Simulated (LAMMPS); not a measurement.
MD of Cu (fcc) at zero pressure, 4000 atoms, as a liquid; each row is its own run.

Level of theory: classical MD, pair style eam, the elements' _smf7.eam files (smf7) (LAMMPS).

```
T (K)  D(Cu) (cm²/s)
-----  -------------
950          1.04e-5
1220         2.60e-5
1360         3.77e-5
1490         4.86e-5
1900         8.81e-5
2170        0.000114
```

Q: Fit an Arrhenius law, ln y = a + b / x, to these rows (x is the first column, y the second) and predict the run at x = 1700.

A: Least squares gives a = -7.2050 and b = -4064. The slope times kB gives an activation energy of 0.35 eV. At x = 1700 the fit predicts 6.80e-5 cm²/s. The run itself gave (6.9 ± 0.1) × 10^-5 cm²/s, so the fit is 1 % low, within the run's error.

Caution (rows 950 and 1220): these liquids lie under the melting point of about 1240 K that EAM-type smf7 gives, the second only just, so they are undercooled.

Errors of D are the spread over four groups of atoms in one short run; a floor of about 5 %, a picked value, is safer.
